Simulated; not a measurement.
**PBE against r2SCAN: NbN, pressure 60 GPa**

Start from NbN in the rock salt structure (space group Fm-3m, No. 225; a = 4.421 Å).

(Cell as relaxed with PBE.)

Levels (PAW, earlier PAW set): PBE (420 eV, no SOC); r2SCAN (500 eV, scalar-relativistic without spin-orbit coupling).

Each level relaxes its own structure.

| base | PBE | r2SCAN |
|---|---|---|
| volume per atom | 10.80 Å³ | 10.73 Å³ |
| lattice parameter a | 4.421 Å | 4.412 Å |
| band gap | zero | zero |

Modification: a hydrostatic pressure of 60 GPa.

| quantity | PBE | r2SCAN |
|---|---|---|
| shortest interatomic distance | 2.108 Å | ___ |
| band gap | zero | ___ |

Q: Predict the r2SCAN column.

A: 
- shortest interatomic distance, r2SCAN: 2.107 Å
- band gap, r2SCAN: zero

The two agree on the band gap. Neither level is exact; r2SCAN is the comparison here, not a measurement.

Load acts through the strain it causes; cell and atoms are relaxed under it. No phonon test of stability was made. Competing high-pressure phases were not computed. The final runs are not spin-polarised.
